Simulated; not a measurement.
Take BN in the h-BN type structure (space group P6_3/mmc, No. 194; a = 2.5005 Å, c = 6.4117 Å) as the base.

Now apply this change: a hydrostatic pressure of 60 GPa.

Levels (PAW): PBEsol-D3(BJ) (420 eV, no spin-orbit coupling); r2SCAN (500 eV, no spin-orbit coupling); HSE06 (420 eV, scalar-relativistic without spin-orbit coupling); PBEsol+SOC (420 eV, noncollinear with spin-orbit coupling).

One geometry, relaxed with PBEsol-D3(BJ), under each level:

Notes on the quantities. electron mass: principal values.

| level | band gap | lowest conduction level above the VBM at special points | electron mass |
|---|---|---|---|
| PBEsol-D3(BJ) | 3.49 eV | H 3.91 eV; L 4.08 eV; M 4.90 eV; K 7.03 eV | 0.26, 0.90, 1.6 mₑ |
| r2SCAN | 4.30 eV | H 4.76 eV; L 4.89 eV; M 5.65 eV; K 7.88 eV | 0.27, 0.75, 1.5 mₑ |
| HSE06 | ? | ? | – |
| PBEsol+SOC | 3.49 eV | H 3.91 eV; L 4.08 eV; M 4.90 eV; K 7.03 eV | 0.26, 0.90, 1.6 mₑ |

**Question.** Give the withheld HSE06 results.

**Answer.** 
- HSE06, band gap: 4.92 eV
- HSE06, lowest conduction level above the VBM at special points: H 5.44 eV; L 5.57 eV; M 6.39 eV; Γ 11.31 eV

The other levels were not relaxed again; they use the same geometry. HSE06 was sampled on its mesh, a few special points and the semilocal edge points, so its gap is an upper bound. The spin-orbit shifts are approximate. Masses are band curvatures over ±0.01 Å⁻¹ around the edge. Each relaxation kept the symmetry of its starting cell; stability was not tested. So far from ambient conditions the real material may have changed phase.
